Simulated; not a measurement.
Pair distribution function (Mg-O) of MgO (rock salt), cell Mg32O32, started from the crystal [in the run: it stayed crystalline; mean temperature 299 K (target 300 K); density 3.42 g/cm³, volume +5 % from the start crystal's; Γ point only, which a denser mesh shifts by 0.0 GPa in pressure and 0.00 eV/Å in forces], from MD at 299 K. All values below come from PBE (plane waves, PAW). Volume per atom 9.78 Å³, mean pressure -0.3 GPa.

| r (Å) | g(r) |
|---|---|
| 1.30 | 0.00 |
| 1.34 | 0.00 |
| 1.38 | 0.00 |
| 1.42 | 0.00 |
| 1.46 | 0.00 |
| 1.50 | 0.00 |
| 1.54 | 0.00 |
| 1.58 | 0.00 |
| 1.62 | 0.00 |
| 1.66 | 0.00 |
| 1.70 | 0.00 |
| 1.74 | 0.00 |
| 1.78 | 0.00 |
| 1.82 | 0.00 |
| 1.86 | 0.00 |
| 1.90 | 0.02 |
| 1.94 | 0.20 |
| 1.98 | 1.06 |
| 2.02 | 3.32 |
| 2.06 | 7.16 |
| 2.10 | 10.4 |
| 2.14 | 10.7 |
| 2.18 | 8.57 |
| 2.22 | 5.41 |
| 2.26 | 2.77 |
| 2.30 | 1.03 |
| 2.34 | 0.37 |
| 2.38 | 0.10 |
| 2.42 | 0.01 |
| 2.46 | 0.00 |
| 2.50 | 0.00 |
| 2.54 | 0.00 |
| 2.58 | 0.00 |
| 2.62 | 0.00 |
| 2.66 | 0.00 |
| 2.70 | 0.00 |
| 2.74 | 0.00 |
| 2.78 | 0.00 |
| 2.82 | 0.00 |
| 2.86 | 0.00 |
| 2.90 | 0.00 |
| 2.94 | 0.00 |
| 2.98 | 0.00 |
| 3.02 | 0.00 |
| 3.06 | 0.00 |
| 3.10 | 0.00 |
| 3.14 | 0.00 |
| 3.18 | 0.00 |
| 3.22 | 0.00 |
| 3.26 | 0.00 |
| 3.30 | 0.00 |
| 3.34 | 0.00 |
| 3.38 | 0.00 |
| 3.42 | 0.00 |
| 3.46 | 0.04 |
| 3.50 | 0.18 |
| 3.54 | 0.55 |
| 3.58 | 1.40 |
| 3.62 | 2.74 |
| 3.66 | 3.91 |
| 3.70 | 4.61 |
| 3.74 | 4.04 |
| 3.78 | 2.78 |
| 3.82 | 1.50 |
| 3.86 | 0.67 |
| 3.90 | 0.21 |
| 3.94 | 0.06 |
| 3.98 | 0.01 |
| 4.02 | 0.00 |
| 4.06 | 0.00 |
| 4.10 | 0.00 |
| 4.14 | 0.00 |
| 4.18 | 0.00 |
| 4.22 | 0.00 |

### Question
Read off where the first shell ends and the number of neighbours in it.

### Answer
g is nil from 2.5 to 3.4 Å, so any cut there serves; 6.0 O round each Mg and 6.0 Mg round each O in the shell, from n = 4πρ∫r²g(r)dr.
